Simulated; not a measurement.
Abridged output:

```
Relaxation: its limit of steps is 50 (relax.max_steps)
Pseudopotential: Ag, paw, valence charge 19
Crystal: 1 atoms, lattice volume = 17.846 Å³
Basis set: ecut = 420 eV, 335 PW (Γ), exchange–correlation on 40×40×40 points (8 copies of the dense FFT grid, shifted against one another)
Bands: 14, of which v1, the nominal top of the filled ones, is band 10 counted from 1 (9 counted from 0)
Symmetry: 8 space group operations
k-points: 2744 of 19683
Functional: x = pbe(κ = 0.804, μ = 0.2195149727645171), c = pbe(β = 0.06672455060314922)
SCF iter   1: F=—  HF=-7590.844802 eV  |F-HF|=—  |Δ(HF+E_count)|=         —  Δρ=6.66e-2  dr2=8.63e-1  ethr=3.10e-3  ⟨swp⟩=4.9  Hψ=192786  notcnv=0
SCF iter   2: F=—  HF=-7590.640589 eV  |F-HF|=—  |Δ(HF+E_count)|=   2.04e-1  Δρ=2.33e-2  dr2=1.08e-1  ethr=3.10e-3  ⟨swp⟩=2.5  Hψ=77018  notcnv=0  defer=344
SCF 1 converged in 7 iterations: F = -7590.613938 eV  dr2 = 6.15e-12
relax step   1: F+E_penalty+E_count = -7590.61393841 eV  Δ(F+E_penalty+E_count) = +0.000e0 eV  max|allowed force component| = 0.000e0 eV/Å  Δτ_max = 0.0000 Å  (7 SCF iters, accepted)
SCF converged after 7 iterations
Free energy (F): -7590.613938 eV
Internal energy: -7590.604730 eV  (E = F + TS)
E sigma→0 (E₀):  -7590.609334 eV
Entropy (-TS):   -0.009208 eV (-9.208 meV/atom)
Fermi energy:    16.275838 eV
--- Forces (eV/Å), atoms counted from 1 ---
  atom   1  Ag    -0.00000000     0.00000000     0.00000000
--- Stress (GPa, compression-positive) ---
        0.045888       0.000000       0.000000
        0.000000       0.292882       1.834032
        0.000000       1.834032       0.292882
  P = ⅓ Tr σ = 0.2106 GPa (2.106 kbar)
--- Relaxed structure (1 steps of the walk, 1 accepted, 0 SCFs on fresh bases) ---
  atoms:
    - { symbol: Ag, position: [0.0, 0.0, 0.0] }
```

Problem. What was computed, and what are the main results?

Solution. Ag, 1 atom in the cell, with PBE, no spin-orbit coupling, earlier PAW set. The last SCF converged to F = -7590.613938 eV, or -7590.6139 eV per atom, at a pressure of 0.21 GPa. The total energy compares only with runs of the same code, potentials and settings.

The cells carry an imposed strain or load. No phonon test of stability was made. The cell was made from Ag in the fcc (Cu type) structure (space group Fm-3m, No. 225) by this change: tensor shear ε_yz = −2.25 %.

Keys are those of the program.
